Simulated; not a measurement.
**wurtzite AlN: the defect Hf on the Al site + N vacancy**

Computed with PBE, PAW (plane waves to 420 eV). A supercell of 96 sites (3×2×2 repeats of a cell of 8 atoms) was used; the energies come from a 2×2×2 shifted sampling of its zone. Sites at the start: the Al site; N 1.90 Å away. Energies of charged states are corrected for periodic images (point charge plus alignment at distant sites). Dielectric constants: PBE linear response of the host. Host gap at this level: 4.03 eV. A cell of this size leaves errors of a few tenths of an eV. PBE underestimates the host's gap, which shifts levels and can delocalise carriers. Spin–orbit coupling is left out, which matters for these heavy elements. Each state is the lowest found from its start.

Formation energies E_f are given with the Fermi level at the valence-band maximum. Chemical conditions: Al-rich (Δμ(Al) = 0.00 eV, Δμ(N) = -2.74 eV, Δμ(Hf) = -0.58 eV, bounded by rock-salt HfN; only phases computed here count, gases as isolated molecules at 0 K); N-rich (Δμ(Al) = -2.74 eV, Δμ(N) = 0.00 eV, Δμ(Hf) = -3.51 eV, bounded by Hf3N4 (I-43d); only phases computed here count, gases as isolated molecules at 0 K). Reference phases: Al: fcc Al, Hf: hcp Hf, N: N2 molecule in a box.

The name describes the start; the neighbours show where the atoms ended.

Charges with a result: +2, +1, 0, −1. Others weren't obtained, and one of them could lie lower, also by skipping a charge.

| charge | moment (μB) | largest move off a lattice site (Å) | neighbours of the last Hf atom of the defect at the end (Å) | image correction with alignment (eV) | E_f, Al-rich (eV) | E_f, N-rich (eV) | above the lowest spin state (eV) |
|---|---|---|---|---|---|---|---|
| +2 | not spin-polarised | 0.16 | N 2.01, N 2.01, N 2.05, N 2.90 | 1.36 | -0.69 | 2.25 | 0.00 |
| +1 | 1.0 | 0.18 | N 2.04, N 2.06, N 2.07 | 0.47 | 1.31 | 4.25 | 0.00 |
| 0 | 2.0 | 0.24 | N 2.08, N 2.08, N 2.12, Al 2.87, Al 2.92, Al 2.92, N 2.94 | 0.00 | 3.81 | 6.74 | 0.00 |
| 0 | not spin-polarised | 0.31 | N 2.05, N 2.05, N 2.20 | 0.00 | 3.99 | 6.92 | 0.18 |
| −1 | 1.0 | 0.29 | N 2.10, N 2.10, N 2.18 | -0.06 | 7.10 | 10.03 | 0.00 |

Transition levels above the valence-band maximum: ε(+2/+1) = 2.00 eV; ε(+1/0) = 2.50 eV; ε(0/−1) = 3.29 eV. On the lower envelope of the bound states, inside the gap: (+2/+1) at 2.00 eV; (+1/0) at 2.50 eV; (0/−1) at 3.29 eV.

Flagged in the runs: a host whose relaxation on this sampling wasn't shown to rest.

All states together cost very roughly 2.3 core-hours.
